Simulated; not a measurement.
```yaml
crystal:
  lattice:
    - [0.00000, 4.55881, 4.55881]
    - [4.55881, 0.00000, 4.55881]
    - [4.55881, 4.55881, 0.00000]
  atoms:
    - { symbol: W, position: [0.00000, 0.00000, 0.00000] }
    - { symbol: Zr, position: [0.00000, 0.00000, 0.50000] }
    - { symbol: Zr, position: [0.00000, 0.50000, 0.00000] }
    - { symbol: Zr, position: [0.00000, 0.50000, 0.50000] }
    - { symbol: Zr, position: [0.50000, 0.00000, 0.00000] }
    - { symbol: Zr, position: [0.50000, 0.00000, 0.50000] }
    - { symbol: Zr, position: [0.50000, 0.50000, 0.00000] }
    - { symbol: Zr, position: [0.50000, 0.50000, 0.50000] }
    - { symbol: N, position: [0.25000, 0.25000, 0.25000] }
    - { symbol: N, position: [0.24938, 0.24938, 0.75062] }
    - { symbol: N, position: [0.24938, 0.75062, 0.24938] }
    - { symbol: N, position: [0.24938, 0.75062, 0.75062] }
    - { symbol: N, position: [0.75062, 0.24938, 0.24938] }
    - { symbol: N, position: [0.75062, 0.24938, 0.75062] }
    - { symbol: N, position: [0.75062, 0.75062, 0.24938] }
    - { symbol: N, position: [0.75000, 0.75000, 0.75000] }
```

The mixing enthalpy is taken against the end members in the rock salt type (which need not be the stable form of WN), relaxed in the same cell and mesh, with WN held in the symmetric form, which may not be a minimum.

Calculation: PBE (plane waves to 420 eV, PAW). Scalar-relativistic, without spin–orbit coupling; with elements this heavy it can move edges by tenths of an eV. Its k-point mesh 5×5×5, Fermi–Dirac width 0.05 eV.

Problem. Give the composition and order of this alloy cell, and its volume, bond lengths and mixing enthalpy.

Solution. A 16-atom cell of (Zr,W)N started in the rock salt structure, site fractions Zr 0.875, W 0.125, short-range order -0.14 in the first shell of the mixed sites (0 is random, a negative value favours unlike neighbours), space group Fm-3m at the end, an ordered arrangement that its symmetry holds.
```
Item                                                                                                    Value
----------------------------------------------------------  -------------------------------------------------
volume per atom                                                                                      11.84 Å³
N–Zr bonds                                                       2.280 Å on average, from 2.279 to 2.285 (42)
N–W bonds                                                         2.274 Å on average, from 2.274 to 2.274 (6)
mixing enthalpy per site of the mixed sublattice                                                      -34 meV
departure of the mean lattice parameter from Vegard's line  under 0.15 %, inside the noise of the relaxations
```
